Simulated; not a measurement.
## A self-consistent single point of Mg (P6_3/mmc, 4 atoms in the cell) with the unnamed code

Method of the run: PBE, PAW files (plane waves; the unnamed code).

Input:

Unnamed-code input:
```yaml
# Mg
crystal:
  lattice:
    - [3.157134, 0.000000, 0.000000]
    - [-1.578567, 2.734157, 0.000000]
    - [0.000000, 0.000000, 10.254883]
  atoms:
    - { symbol: Mg, position: [0.000000, 0.000000, 0.000000] }
    - { symbol: Mg, position: [0.000000, 0.000000, 0.500000] }
    - { symbol: Mg, position: [0.333333, 0.666667, 0.250000] }
    - { symbol: Mg, position: [0.666667, 0.333333, 0.750000] }
basis:
  ecutwfc: 420.0
kpoints:
  mp_grid:
    grid: [8, 8, 3]
hamiltonian:
  xc: pbe
  pseudopotentials:
    paw: { folder: ./paw }
    kind: paw
scf:
  occupations:
    method: gaussian
    width: 0.136
output:
  forces: true
  eigenvalues: true
  stress: true
```

The program printed (abridged):

```
WARN the atoms were moved onto the symmetric positions of the space group found under crystal.symmetry.tolerance 1.0e-5 (fractional …
Pseudopotentials: kind: paw
Pseudopotential: Mg, paw, valence charge 10
Crystal: 4 atoms, lattice volume = 88.521 Å³
Basis set: ecut = 420 eV, 1703 PW (Γ), exchange–correlation on 48×48×144 points (8 copies of the dense FFT grid, shifted against one another)
Bands: 24, of which v1, the nominal top of the filled ones, is band 20 counted from 1 (19 counted from 0)
Symmetry: 24 space group operations
Space group: P63/mmc (ITA 194), of the structure as read, at distance tolerance 4.5e-5 Å
k-points: 20 of 192
Initial density: superposition of atomic densities (chi_scale 0.1, normalization cell)
Initial wavefunctions: pseudopotential atomic-orbital guess
Eigensolver: davidson
Functional: x = pbe(κ = 0.804, μ = 0.2195149727645171), c = pbe(β = 0.06672455060314922)
SCF iter   1: F=—  HF=-7695.258492 eV  |F-HF|=—  |Δ(HF+E_count)|=         —  Δρ=1.32e-2  dr2=2.05e-1  ethr=3.10e-3  ⟨swp⟩=5.5  Hψ=1945  notcnv=0
all-band conjugate gradients solve this SCF's bands
preconditioner: auto → Kerker (q_TF=auto, 2.390 Å⁻¹)
SCF iter   2: F=—  HF=-7695.254793 eV  |F-HF|=—  |Δ(HF+E_count)|=   3.70e-3  Δρ=9.51e-3  dr2=1.08e-1  ethr=5.11e-4  ⟨swp⟩=1.0  Hψ=640  notcnv=0
SCF iter   3: F=—  HF=-7695.231769 eV  |F-HF|=—  |Δ(HF+E_count)|=   2.30e-2  Δρ=1.64e-3  dr2=2.24e-3  ethr=2.69e-4  ⟨swp⟩=1.9  Hψ=539  notcnv=0
SCF iter   4: F=—  HF=-7695.231971 eV  |F-HF|=—  |Δ(HF+E_count)|=   2.02e-4  Δρ=1.35e-4  dr2=2.12e-5  ethr=5.61e-6  ⟨swp⟩=2.4  Hψ=817  notcnv=0
SCF iter   5: F=—  HF=-7695.231970 eV  |F-HF|=—  |Δ(HF+E_count)|=   1.26e-6  Δρ=6.27e-5  dr2=4.19e-6  ethr=5.30e-8  ⟨swp⟩=2.0  Hψ=873  notcnv=0
SCF iter   6: F=—  HF=-7695.231971 eV  |F-HF|=—  |Δ(HF+E_count)|=   7.34e-7  Δρ=2.26e-5  dr2=6.17e-7  ethr=1.05e-8  ⟨swp⟩=1.1  Hψ=481  notcnv=0
SCF iter   7: F=-7695.231971 eV  HF=-7695.231971 eV  |F-HF|=1.60e-9  |Δ(HF+E_count)|=   3.41e-9  Δρ=3.16e-6  dr2=6.44e-9  ethr=2.50e-10  ⟨swp⟩=5.3  Hψ=1736  notcnv=0
SCF 1 converged in 7 iterations: F = -7695.231971 eV  dr2 = 6.44e-9
SCF converged after 7 iterations
Free energy (F): -7695.231971 eV
Harris-Foulkes:  -7695.231971 eV  (|F-HF|=1.60e-9)
Internal energy: -7695.219474 eV  (E = F + TS)
E sigma→0 (E₀):  -7695.225722 eV
Entropy (-TS):   -0.012497 eV (-3.124 meV/atom)
Fermi energy:    5.969927 eV
--- Per-component energies (eV) ---
  E_band       = -1417.862321
  E_kinetic    = 277.505546
  E_local      = -6798.502353  (includes V_loc(G=0)·N_el)
  E_nonlocal   = 782.007992
  E_hartree    = 2315.683709
  E_xc         = -104.308160
  E_vxc        = -134.569978  (∫ρ·V_xc dr)
  E_paw        = -1204.948247  (= ΣΔE_a)
  E_vpaw       = -175.672940  (= ΣTr[D̂ρ^β])
  E_aug_tail   = -0.000582  (compensation charges beyond the density's cutoff)
  E_ewald      = -2962.657380
  E_smearing   = -0.012497  (= −TS)
  E_closure    = -0.000000  (closes the sum)
  Σ components = -7695.231971   (vs F -7695.231971, Δ=0.00e0)
--- Forces (eV/Å), atoms counted from 1 ---
  atom   1  Mg     0.00000000     0.00000000    -0.00000000
   [... zero for the other atoms too ...]
  max |Σ_I F_I| component: 1.85e-17 eV/Å
--- Stress (GPa, compression-positive) ---
        1.721225      -0.000000       0.000000
        0.000000       1.721225       0.000000
        0.000000       0.000000       1.245357
  P = ⅓ Tr σ = 1.5626 GPa (15.626 kbar)
  The stress holds the Pulay correction. Without it, at fixed plane waves, as pw.x and ABINIT print it: P = 1.5557 GPa
--- Band table (eV; the first three rows and the last of 20) ---
  k-point 0: bands = ["-70.0266", "-70.0263", "-70.0163", "-70.0160", "-36.7995", "-36.7854", "-36.7747", "-36.7652", "-36.7652", "-36.7645", "-36.7645", "-36.7605", "-36.7543", "-36.7543", "-36.7535", "-36.7535", "-1.1771", "0.2503", "0.2531", [...]
  k-point 1: bands = ["-70.0265", "-70.0263", "-70.0162", "-70.0161", "-36.7971", "-36.7908", "-36.7693", "-36.7651", "-36.7651", "-36.7647", "-36.7647", "-36.7629", "-36.7541", "-36.7541", "-36.7537", "-36.7537", "-1.0170", "-0.5389", "1.3456", [...]
  k-point 2: bands = ["-70.0262", "-70.0259", "-70.0160", "-70.0157", "-36.7978", "-36.7855", "-36.7763", "-36.7691", "-36.7666", "-36.7664", "-36.7655", "-36.7613", "-36.7577", "-36.7576", "-36.7553", "-36.7544", "-0.8608", "0.5609", "0.5637", [...]
  k-point 19: bands = ["-70.0238", "-70.0238", "-70.0138", "-70.0138", "-36.7906", "-36.7887", "-36.7876", "-36.7862", "-36.7811", "-36.7809", "-36.7747", "-36.7725", "-36.7692", "-36.7672", "-36.7668", "-36.7658", "4.7430", "4.7691", "5.1889", [...]
```

The run converged in 7 iterations.

The cell is the double-hcp stacking (ABAC) of Mg, not the ordinary two-atom hcp structure, which has the same space group. The starting cell comes from a database of computed structures (which also holds hypothetical and non-ambient phases and stackings), without a prior relaxation at this level. Its lattice was rescaled by a random factor within 2.5 % of one. The unnamed code's pressure includes its estimate of the finite-basis (Pulay) stress.
